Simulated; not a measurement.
Start from TlBr in the CsCl type structure (space group Pm-3m, No. 221; a = 4.0532 Å). Axes: x, y, z lie along the cube axes.

It is then changed as follows: biaxial strain +2.00 %, plane normal [001], relaxed out of plane (Cartesian); in-plane vectors clamped, the third vector and the atoms free.

The values are results of PBE (PAW; 420 eV plane waves; no SOC), not measurements.

Q: Give the band edges at the high-symmetry points of the new zone, measured from its valence-band maximum.

A: 
```csv
point,valence edge (eV),conduction edge (eV)
Γ,-0.84,6.83
X,0.00,2.09
M,-0.39,4.88
Z,-0.08,1.92
R,-0.53,4.56
A,-1.53,2.29
```

The gap is 1.92 eV, indirect, X → Z.

With Tl present, leaving out spin-orbit coupling can change the band edges. Whether these cells are dynamically stable was not tested. Labels are those of the standard path for the cell's own space group.
